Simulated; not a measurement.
Structure of amorphous Al₂₈O₄₅B₂ (periodic cell):

```
CELL_PARAMETERS angstrom
      9.44199     0.11176    -0.20484
      0.11176     9.08783     0.09745
     -0.20484     0.09745     9.68625
ATOMIC_POSITIONS crystal
  Al 0.54575 0.04202 0.62456
  Al 0.48938 0.46918 0.61449
  Al 0.27045 0.15830 0.15880
  Al 0.74727 0.25612 0.64645
  Al 0.54010 0.29824 0.87941
  Al 0.20451 0.41128 0.90468
  Al 0.08491 0.77550 0.85875
  Al 0.89430 0.51671 0.46413
  Al 0.22061 0.63812 0.52243
  Al 0.28633 0.87050 0.08859
  Al 0.81155 0.97057 0.84087
  Al 0.66610 0.73888 0.59403
  Al 0.96534 0.22408 0.92321
  Al 0.73127 0.71196 0.90613
  Al 0.50440 0.96478 0.31063
  Al 0.50385 0.98252 0.93747
  Al 0.98374 0.68366 0.13677
  Al 0.75571 0.45640 0.13848
  Al 0.99218 0.99946 0.16816
  Al 0.01263 0.33920 0.19506
  Al 0.25654 0.48044 0.25301
  Al 0.06699 0.32260 0.61089
  Al 0.38658 0.63945 0.82942
  Al 0.94554 0.84224 0.44300
  Al 0.50197 0.67248 0.35023
  Al 0.19456 0.97599 0.60412
  Al 0.78473 0.13595 0.36901
  Al 0.30864 0.19981 0.44988
  O  0.94523 0.82583 0.25636
  O  0.36229 0.62928 0.64591
  O  0.89511 0.78358 0.83086
  O  0.37174 0.01795 0.54852
  O  0.15422 0.91981 0.76693
  O  0.37527 0.34813 0.53575
  O  0.59808 0.45017 0.00994
  O  0.93896 0.03841 0.99090
  O  0.09585 0.52872 0.16836
  O  0.94034 0.16312 0.25682
  O  0.31986 0.60664 0.37203
  O  0.88155 0.47037 0.29043
  O  0.57182 0.83551 0.44009
  O  0.19738 0.30034 0.29668
  O  0.11200 0.78891 0.04283
  O  0.87885 0.34708 0.55791
  O  0.18548 0.60374 0.85482
  O  0.83646 0.15915 0.78427
  O  0.88298 0.01196 0.47818
  O  0.58490 0.56541 0.21719
  O  0.66458 0.03539 0.23858
  O  0.67635 0.89519 0.95108
  O  0.40485 0.13336 0.30205
  O  0.42052 0.81892 0.22292
  O  0.62190 0.36726 0.72558
  O  0.38276 0.41700 0.84630
  O  0.15130 0.27260 0.03710
  O  0.08547 0.50283 0.52406
  O  0.13030 0.81512 0.50565
  O  0.59699 0.16737 0.02322
  O  0.39877 0.79690 0.93766
  O  0.35912 0.04639 0.03421
  O  0.68811 0.28470 0.23304
  O  0.84553 0.69548 0.51740
  O  0.14550 0.16250 0.54644
  O  0.07322 0.32450 0.79307
  O  0.68463 0.91544 0.68034
  O  0.59641 0.57190 0.50140
  O  0.88831 0.35009 0.04096
  O  0.60673 0.65560 0.77379
  O  0.17549 0.99811 0.19967
  O  0.64942 0.16396 0.51514
  O  0.37168 0.46036 0.11709
  O  0.50375 0.11309 0.79125
  O  0.81883 0.63146 0.05688
  B  0.64491 0.16775 0.15744
  B  0.51057 0.49439 0.11402
```

Methods: PBE, scalar-relativistic without spin-orbit coupling; r2SCAN, scalar-relativistic without spin-orbit coupling; HSE06, scalar-relativistic without spin-orbit coupling. Neutral PBE cell, which sets geometry, pressure and energy: sampling: a 2×2×2 Γ-centred mesh; Fermi-Dirac width 0.02 eV; no spin polarisation. Exact exchange is cut at the faces of this 9 Å cell, which leaves hybrid gaps a finite-size error.

It comes from a melt-quench run on a machine-learned potential (CHGNet), relaxed afterwards by DFT. O atoms were pushed apart under 1.9 Å during the dynamics, to hinder bonds among them. The hot cell started wider than the set density and was brought back towards it in steps. It is the lowest in DFT energy of 2 quenches. It is a model cell: composition and starting density were chosen by hand, and all elements were melted together. No dispersion term was used. Its density started from a set value of 3.01 and ended at 2.99 g/cm³. The quench (nominally 280 K/ps over its main leg) was far faster than any real one, so the model tends to hold more defects than a real film. A cell of this size samples the disorder only roughly. Volume and shape were free in the relaxation.

Give the pressure, the energy against reference phases and the spacing of the highest filled and lowest empty levels.


The pressure on a 2×2×2 Γ-centred mesh is -0.01 GPa. The largest force and stress component on that mesh (the relaxation ran on the zone centre alone) comes out as 0.05 eV/Å and 0.1 GPa and the energy relative to corundum + B2O3 (P3_121) (lowest mix at this level among the phases computed, not always the ambient ones) comes out as 0.154 eV/atom. The level gap on a 2×2×2 Γ-centred mesh (PBE) is 3.16 eV, the level gap at the zone centre (PBE) comes out as 3.18 eV and the level gap at the zone centre (r2SCAN) is 3.79 eV. The level gap at the zone centre (HSE06) comes out as 4.88 eV and the distance between the nearest levels spread over more than a fifth of the atoms or a third of the atoms of their main element (six at least) (PBE, zone centre) is 3.94 eV.

At PBE and the zone centre, how localised are the states just below and above the Fermi level (participation number: the atoms over which a state spreads)?

The highest filled state is spread over 3.3 atoms' worth, largest on O47, with weights by element (charge in smoothed Voronoi cells) O 0.95, Al 0.05, B 0.00. The lowest empty state is spread over 66.8 atoms' worth, largest on Al23, with weights by element (charge in smoothed Voronoi cells) O 0.60, Al 0.39, B 0.01.

At PBE the levels at the filled edge of the gap are localised (band-tail or defect states), and the nearest spread-out levels lie 3.9 eV apart at the zone centre.

Cut-offs for bonds: Al-Al 2.66 Å, Al-O 2.28 Å, Al-B 2.25 Å, O-O 1.58 Å, O-B 1.80 Å, B-B 1.97 Å. Two cations that share two anions don't count as bonded, nor two that share one unless they lie closer than Al-Al 2.59 Å, Al-B 2.19 Å, B-B 1.80 Å.

Added carriers, by PBE, scalar-relativistic without spin-orbit coupling run with an electronic-structure code on the zone centre alone. Charged cells keep the cell fixed and stand in a uniform background, with no image correction, at a width of 0.01 eV; where the count is odd the moment is locked at 1 μB, unless the neutral cell bore moments. Each starts from the undistorted neutral geometry alone. PBE's self-interaction favours spread-out carriers, so it can miss traps that a hybrid finds.

What happens at PBE when the cell takes an extra electron and the atoms relax?

Relaxation lowers the charged cell by 0.01 eV. The largest moves are O57 0.01 Å, O33 0.01 Å, O29 0.01 Å, O58 0.01 Å. The level that holds the added charge spreads over 66.2 atoms' worth, most on Al23 (weight 0.03): a carrier spread over the cell. No bond crosses its cut-off with a change of over 0.15 Å (metal-metal contacts aside). Made neutral again at that geometry, the cell lies +0.01 eV from the neutral start.

What happens at PBE when the cell takes a hole and the atoms relax?

Relaxation lowers the charged cell by 0.33 eV. The largest moves are O68 0.33 Å, Al23 0.24 Å, O65 0.13 Å, O45 0.12 Å. The level that was emptied spreads over 5.0 atoms' worth, most on O65 (weight 0.28): a localised (trapped) carrier, which neighbours of that atom can share. Bonds broken: Al23-O68. Made neutral again at that geometry, the cell lies +0.46 eV from the neutral start.
